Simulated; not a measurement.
# By hand: reaction energy

We look at the reaction energy. Reaction: TiS2 (CdI2 type) + 1/2 H2 (gas) → TiHS2 (P3m1). Negative: the products are lower in energy.

TiHS2 (P3m1), 4 atoms in the cell; this is a structure built by hand that this text hasn't matched to a measured one; metallic (partly filled levels) with PBE; spin state with PBE: run without spin. Conventional cell: a = 3.4209 Å, b = 3.4209 Å, c = 5.8415 Å, α = 90.00°, β = 90.00°, γ = 120.00°.

TiS2 (CdI2 type, P-3m1), 3 atoms in the cell; metallic (partly filled levels) with PBE; spin state with PBE: run without spin. Conventional cell: a = b = 3.3591 Å, c = 5.5178 Å, α = β = 90.00°, γ = 120.00°.

The program with PAW potentials; structures come from PBE+D3(BJ) relaxations, nuclei static, no net charge. The program runs with its default PAW set. Other levels take these structures. The lattices are those relaxed with PBE+D3(BJ), so at other levels the solids can be strained, which adds to the spread.

Total energies of the cells in eV, at zero smearing width. They compare only within one column; the weights balance every element.

```json
[
 {"cell": "TiHS2 (P3m1)", "atoms": "4", "weight": "+2", "PBE+D3(BJ)": "-4324.24236", "LDA": "-4208.70376"},
 {"cell": "TiS2 (CdI2 type)", "atoms": "3", "weight": "−2", "PBE+D3(BJ)": "-4308.84315", "LDA": "-4193.47527"},
 {"cell": "H2 (gas)", "atoms": "2", "weight": "−1", "PBE+D3(BJ)": "-31.74691", "LDA": "-30.95272"}
]
```

PBE+D3(BJ): 2 × (-4324.24236) − 2 × (-4308.84315) − (-31.74691) = 0.948 eV; dividing by 2 gives 0.47 eV.

LDA: 2 × (-4208.70376) − 2 × (-4193.47527) − (-30.95272) = 0.496 eV; dividing by 2 gives 0.25 eV.

What follows from the PBE+D3(BJ) value: Per mole of the reaction as written, 0.474 eV × 96.485 = 45.7 kJ.
